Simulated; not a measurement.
```
CELL_PARAMETERS angstrom
     17.00000     0.00000     0.00000
      0.00000    15.50000     0.00000
      0.00000     0.00000     2.73908
ATOMIC_POSITIONS crystal
  Au 0.32864 0.50000 0.00000
  Au 0.41486 0.36380 0.50000
  Au 0.41486 0.63620 0.50000
  Au 0.50000 0.50000 0.00000
  Au 0.58514 0.36380 0.50000
  Au 0.58514 0.63620 0.50000
  Au 0.67136 0.50000 0.00000
```

Computed with PBE (plane waves to 420 eV, PAW). Mesh 1×1×22. No spin polarisation. Isolated but for its images some 11 Å away. A model structure. Symmetry and one short period hold its shape; lower forms weren't sought. Values not marked SOC lack spin–orbit coupling. Buckling under compression is shut out by symmetry and the short period.

Question: Say what this body is, and give its properties.

Answer: Bare Au wire along [110], 7 atoms a period. An idealised model, cut from the bulk lattice.
largest distance between nuclei across the axis: 5.83 Å
energy over the bulk Au: +550 meV/atom
PBE gap: none (under 0.01 eV)
work function (PBE): 5.18 eV
axial stiffness dF/dε: 123 nN
